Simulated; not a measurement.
A geometry from early in the relaxation of Cl on the 1x1 (100) surface of monoclinic ZrO2 (cut with top plane 2 O), one in a 1x1 cell, started at the site 'hollow O-O-O'.

Host crystal: monoclinic ZrO2, with a band gap (PBE, scalar-relativistic without spin-orbit coupling).

```
CELL_PARAMETERS angstrom
      5.24177     0.00000     0.00000
      0.00000     5.37884     0.00000
      0.00000     0.00000    29.00000
ATOMIC_POSITIONS crystal
  O  0.19624 0.87249 0.33776
  O  0.30376 0.37249 0.33776
  Zr 0.07348 0.16444 0.37438
  Zr 0.42652 0.66444 0.37438
  O  0.74107 0.90195 0.40069
  O  0.75893 0.40195 0.40069
  O  0.24260 0.43749 0.42438
  O  0.25740 0.93749 0.42438
  Zr 0.55443 0.17422 0.45111
  Zr 0.94557 0.67422 0.45111
  O  0.66766 0.50149 0.48762
  O  0.83234 0.00149 0.48762
  O  0.16735 0.67646 0.51219
  O  0.33127 0.17380 0.51184
  Zr 0.05114 0.00285 0.54903
  Zr 0.44678 0.50317 0.54860
  O  0.74186 0.73563 0.57825
  O  0.75431 0.23647 0.57890
  O  0.23905 0.27828 0.59563
  O  0.25556 0.77335 0.59904
  Zr 0.55650 0.01063 0.62868
  Zr 0.93814 0.50927 0.62774
  O  0.69201 0.30961 0.66435
  O  0.80579 0.80510 0.66426
  Cl 0.23380 0.13216 0.69392
```

Set-up: 25 atoms, 9.4 Å thick at the start under the adsorbate (thin: gaps and levels are the slab's own); mesh 4x4x1; 0.01 eV smearing; dipole correction on; one frame; no symmetry held; spin-polarised, no spin-orbit, no U, no dispersion correction.

**Question.** Which of the free atoms feel forces over three tenths of the largest in PBE run with an electronic-structure code, and what are they? Held atoms (counted from 1): 1, 2, 3, 4, 5, 6, 7, 8, 9, 10, 11, 12.

**Answer.** 

```tsv
atom	Fx (eV/Å)	Fy	Fz
Zr22	-0.10	0.09	-0.38
Zr21	0.11	-0.11	-0.12
O17	0.03	-0.15	-0.01
O23	-0.09	0.09	0.09
O24	0.13	0.03	0.08
O14	0.09	-0.01	-0.10
O20	-0.07	0.00	0.12
Cl25	-0.03	-0.01	0.13
```
